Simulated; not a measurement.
## Molecules adsorbed on alpha-Al2O3(0001), fully hydroxylated

Substrate model: alpha-Al2O3(0001), fully hydroxylated, (sqrt3 x sqrt3)R30 cell, 3 oxygen layers, lowest OH layer fixed; cell 8.3 x 8.3 Å at 120°; about 4 Å thick over the host's atoms, 18 atoms held. Level of theory: PBE-D3(BJ) (plane waves to 420 eV, PAW). Energies are static, against the free molecule and the relaxed surface, one molecule a surface cell, each from one prepared geometry; negative means bound. Cells are small and meshes coarse, so shifts of a tenth of an eV are possible. Spin was allowed only where an open shell was expected (on metallic slabs mostly not); no spin-orbit coupling or Hubbard U.

| molecule | D3 part (eV) | adsorption energy (eV) |
|---|---|---|
| TaF5 | -0.53 | -1.00 |
| SiHCl3 | -0.50 | -0.58 |
| SiF4 | -0.27 | -0.33 |
| NbCl5 | -1.04 | -0.95 |
| MoF6 | -0.33 | -0.45 |
| TiF4 | -0.49 | ? |

Question: Fit the adsorption energy against its dispersion part for the complete rows, predict the missing entry, and say how much of the variance in adsorption energy between the molecules the line accounts for.

Answer: Means: D3 part -0.534, adsorption energy -0.662 eV; sum of products of deviations 0.2781, sum of squared deviations of the D3 part 0.3685; slope 0.75, intercept -0.26 eV, scatter 0.17 eV (root mean square). Prediction: 0.75 x (-0.49) + (-0.26) = -0.63 eV; computed: -1.07 eV, a miss of 0.44 eV. The line accounts for 58 % of the variance of the fitted rows; this is not the share of dispersion in the binding itself. TaF5, NbCl5 and TiF4 also bond through the metal to a surface oxygen, while the other three form no bond to the surface.

Here NbCl5 is the monomer; TaF5 is the monomer; TiF4 is the monomer.
